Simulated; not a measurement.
Consider a (0001) superlattice of 6 layers of GaN and 6 of InN (both in the wurtzite type), in-plane lattice that of GaN; the cell holds Ga6N12In6.

All values below come from PBE (plane waves to 420 eV, PAW). Scalar-relativistic, without spin–orbit coupling; PBE gaps are too small against experiment. Its k-point mesh 12×12×1, Fermi–Dirac width 0.01 eV.

Task: Predict its period and gap.

Result: The period comes out as 34.37 Å and the in-plane lattice vector comes out as 3.218 Å. The strain of bulk InN held on this lattice, in plane and along the normal comes out as -10.13 %, then +7.15 % and the PBE gap of the superlattice over the mesh and listed points off it comes out as under 0.05 eV, a closing that PBE's small gaps can cause. Along [0001], which points from Ga to the N straight above it, the slope of the electrons' mean potential energy in GaN is +8.6 MV/cm × e and the slope of the mean potential energy in InN comes out as -5.9 MV/cm × e. With the gap closed, carriers at the interfaces partly screen these fields.
